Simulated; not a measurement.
Short convergence ladders for C (R-3m, 2 atoms in the cell)

```yaml
crystal:
  lattice:
    - [0.00000, 1.79242, 1.79242]
    - [1.79242, 0.00000, 1.79242]
    - [1.79242, 1.79242, 0.00000]
  atoms:
    - { symbol: C, position: [0.00805, 0.00805, 0.00805] }
    - { symbol: C, position: [0.25000, 0.25000, 0.25000] }
```

Base method: PBE (plane waves, PAW).

Base settings: basis.ecutwfc = 420 eV; kpoints.mp_grid.grid = 12 12 12; hamiltonian.xc = pbe; hamiltonian.pseudopotentials = {kind: paw} (the program's default PAW files); scf.occupations.method = fermi_dirac; scf.occupations.width = 0.01 eV.

The count of work is k-points × plane waves × bands × iterations; it is no time. 

**The cutoff for other potential files**

Level: DFT, PBE, plane waves, harder PAW files (source: dft).

In this ladder: hamiltonian.pseudopotentials = {kind: paw, source: dft}.

The second cell is the first with its lattice scaled by 0.98.

The mesh stays at the base's, so the ladder's end is converged at best in this setting alone.

The first pressure column holds the program's estimate of the finite-basis (Pulay) stress, which hides part of the cutoff error; the other is without it.

Only quantities that move along the ladder and can be compared are tabulated.

```csv
basis.ecutwfc,free energy less the last step's (meV/atom),energy of the compressed cell less the first (meV/atom),pressure (GPa),pressure without the Pulay estimate (GPa),largest difference of a force vector from the last step's (eV/Å),count of work / last
370 eV,456.02,10.71,-7.69,-42.86,0.010,0.094
450 eV,149.54,26.23,-0.47,-21.60,0.082,0.14
575 eV,14.59,21.10,-3.51,-6.71,0.005,0.19
695 eV,1.04,20.45,-3.85,-4.11,0.000,0.29
820 eV,0.36,20.44,-3.85,-3.86,0.000,0.34
985 eV,0.17,20.43,-3.86,-3.88,0.000,0.48
1230 eV,0.07,20.41,-3.86,-3.86,0.000,0.63
1640 eV,0.00,20.41,-3.86,-3.86,0.000,1.0
```

Coarsest basis.ecutwfc that holds the pressure within 0.5 GPa of the last step, with all finer ones: 575 eV, at 0.19 of the last step's count of work; the step before is off by 3.4 GPa.

Coarsest basis.ecutwfc that holds the pressure without the Pulay estimate within 0.5 GPa of the last step, with all finer ones: 695 eV, at 0.29 of the last step's count of work; the step before is off by 2.9 GPa.

Coarsest basis.ecutwfc that holds the free energy within 0.5 meV/atom of the last step, with all finer ones: 820 eV, at 0.34 of the last step's count of work; the step before is off by 1.0 meV/atom.

The energy difference between the two cells stays within 1 meV/atom of the last step's from 575 eV on, the total only from 820 eV on: much of the error is common to both cells and cancels.

At the lowest cutoff the pressure without the Pulay estimate lies 39.0 GPa under the last step's, the usual sign of Pulay stress in an incomplete plane-wave basis.

**The density cutoff**

The second cell is the first with its lattice scaled by 0.98.

The mesh stays at the base's, so the ladder's end is converged at best in this setting alone.

Only quantities that move along the ladder and can be compared are tabulated.

```tsv
basis.ecutrho_ratio	free energy less the last step's (meV/atom)	energy of the compressed cell less the first (meV/atom)	pressure (GPa)
2	-2.09	21.04	-3.52
3	0.01	20.48	-3.80
4	0.01	20.48	-3.80
5	0.00	20.48	-3.80
6	0.00	20.48	-3.80
8	0.00	20.48	-3.80
10	0.00	20.48	-3.80
12	0.00	20.48	-3.80
16	0.00	20.48	-3.80
```

Coarsest basis.ecutrho_ratio that holds the energy of the compressed cell less the first within 0.5 meV/atom of the last step, with all finer ones: 3; the step before is off by 0.56 meV/atom.

Coarsest basis.ecutrho_ratio that holds the free energy within 0.5 meV/atom of the last step, with all finer ones: 3; the step before is off by 2.1 meV/atom.

Coarsest basis.ecutrho_ratio that holds the pressure within 0.05 GPa of the last step, with all finer ones: 3; the step before is off by 0.29 GPa.

The energy difference between the two cells stays within 1 meV/atom of the last step's from 2 on, the total only from 3 on: much of the error is common to both cells and cancels.

On the base run: the starting cell has typed, rounded lattice constants, without a prior relaxation at this level. Its lattice was rescaled by up to half a per cent. One atom was moved a little off its site on purpose. In the base run, with a pressure of about -4 GPa the cell is away from its equilibrium volume at this level. In the base run, forces exceed 1 eV/Å.

Keys are those of the program.
